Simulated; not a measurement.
Short convergence ladders for the (100) slab of FeTe2 (cut from a parent of space group no. 58; 12 atoms in the cell)

```yaml
crystal:
  lattice:
    - [6.26150, 0.00000, 0.00000]
    - [0.00000, 3.88608, 0.00000]
    - [0.00000, 0.00000, 24.24949]
  atoms:
    - { symbol: Fe, position: [0.00000, 0.00000, 0.44577] }
    - { symbol: Fe, position: [0.50000, 0.50000, 0.33732] }
    - { symbol: Te, position: [0.36279, 0.00000, 0.49443] }
    - { symbol: Te, position: [0.63721, 0.00000, 0.39712] }
    - { symbol: Te, position: [0.13721, 0.50000, 0.38598] }
    - { symbol: Te, position: [0.86279, 0.50000, 0.28867] }
    - { symbol: Fe, position: [0.00000, 0.00000, 0.66268] }
    - { symbol: Fe, position: [0.50000, 0.50000, 0.55423] }
    - { symbol: Te, position: [0.36279, 0.00000, 0.71133] }
    - { symbol: Te, position: [0.63721, 0.00000, 0.61402] }
    - { symbol: Te, position: [0.13721, 0.50000, 0.60288] }
    - { symbol: Te, position: [0.86279, 0.50000, 0.50557] }
```

Base method: PBEsol, default PAW files made with PBE (plane waves).

Base settings: basis.ecutwfc = 420 eV; kpoints.mp_grid.grid = 2 3 1; hamiltonian.xc = pbesol; hamiltonian.pseudopotentials = {kind: paw} (the program's default PAW files); scf.occupations.method = fermi_dirac; scf.occupations.width = 0.136 eV.

The count of work is k-points × plane waves × bands × iterations; it is no time. Core times come from one kind of shared machine, to one figure; runs under 30 s give none.

**The vacuum**

The mesh stays at the base's, so the ladder's end is converged at best in this setting alone.

Only quantities that move along the ladder and can be compared are tabulated.

```tsv
vacuum between outermost atoms (Å)	free energy less the last step's (meV/atom)	largest difference of a force vector from the last step's (eV/Å)	count of work / last
3.0	-16.77	0.176	0.32
4.0	-3.74	0.054	0.35
5.0	-0.84	0.013	0.37
7.0	-0.07	0.001	0.42
10.0	-0.01	0.000	0.49
14.0	-0.01	0.000	0.60
20.0	-0.01	0.000	0.74
30.0	0.00	0.000	1.0
```

Smallest vacuum between outermost atoms (Å) that holds the forces within 0.02 eV/Å of the last step, with all finer ones: 5.0, at 0.37 of the last step's count of work; the step before is off by 0.054 eV/Å.

Smallest vacuum between outermost atoms (Å) that holds the free energy within 5 meV/atom of the last step, with all finer ones: 4.0, at 0.35 of the last step's count of work; the step before is off by 17 meV/atom.

**The k-point mesh**

Only quantities that move along the ladder and can be compared are tabulated.

| kpoints.mp_grid.grid | free energy less the last step's (meV/atom) | largest difference of a force vector from the last step's (eV/Å) | count of work / last | core time / last (rough) |
|---|---|---|---|---|
| 1 2 1 | 1.46 | 0.894 | 0.031 | – |
| 2 3 1 | -2.75 | 0.126 | 0.057 | 0.04 |
| 2 4 1 | -0.85 | 0.166 | 0.086 | 0.05 |
| 3 5 1 | -0.16 | 0.057 | 0.086 | 0.07 |
| 4 6 1 | 0.37 | 0.020 | 0.17 | 0.1 |
| 5 9 1 | 0.02 | 0.003 | 0.21 | 0.2 |
| 7 12 1 | -0.01 | 0.001 | 0.40 | 0.3 |
| 9 14 1 | 0.00 | 0.000 | 0.57 | 0.4 |
| 12 19 1 | 0.00 | 0.000 | 1.0 | 1 |

Coarsest kpoints.mp_grid.grid that holds the free energy within 2 meV/atom of the last step, with all finer ones: 2 4 1, at 0.086 of the last step's count of work and about 0.05 of the last step's time; the step before is off by 2.8 meV/atom.

Coarsest kpoints.mp_grid.grid that holds the forces within 0.01 eV/Å of the last step, with all finer ones: 5 9 1, at 0.21 of the last step's count of work and about 0.2 of the last step's time; the step before is off by 0.020 eV/Å.

**The plane-wave cutoff**

The mesh stays at the base's, so the ladder's end is converged at best in this setting alone.

Only quantities that move along the ladder and can be compared are tabulated.

```tsv
basis.ecutwfc	free energy less the last step's (meV/atom)	largest difference of a force vector from the last step's (eV/Å)	count of work / last	core time / last (rough)
210 eV	6972.01	0.163	0.18	–
250 eV	1532.82	0.311	0.21	–
295 eV	220.88	0.106	0.25	–
355 eV	10.99	0.008	0.30	–
420 eV	1.84	0.001	0.35	0.3
505 eV	0.61	0.000	0.47	0.5
630 eV	0.20	0.000	0.65	0.6
840 eV	0.00	0.000	1.0	1
```

Coarsest basis.ecutwfc that holds the free energy within 0.5 meV/atom of the last step, with all finer ones: 630 eV; the step before is off by 0.61 meV/atom.

Coarsest basis.ecutwfc that holds the forces within 0.005 eV/Å of the last step, with all finer ones: 420 eV, at 0.35 of the last step's count of work and about 0.3 of the last step's time; the step before is off by 0.008 eV/Å.

On the base run: the starting cell comes from a database of computed structures (which also holds hypothetical and non-ambient phases and stackings), without a prior relaxation at this level. The slab is cut from that crystal, and its faces are unrelaxed. Its lattice was rescaled by up to half a per cent. Spin polarisation is off, so a magnetic state, if there is one, cannot be reached. In the base run, forces exceed 1 eV/Å. Without a gap this mesh is coarse (it stands for a supercell whose shortest in-plane vector is 12 Å).

Left out of this page: 1 run of the series outside the window shown, repeating another row's setting, or not comparable.

Keys are those of the program.
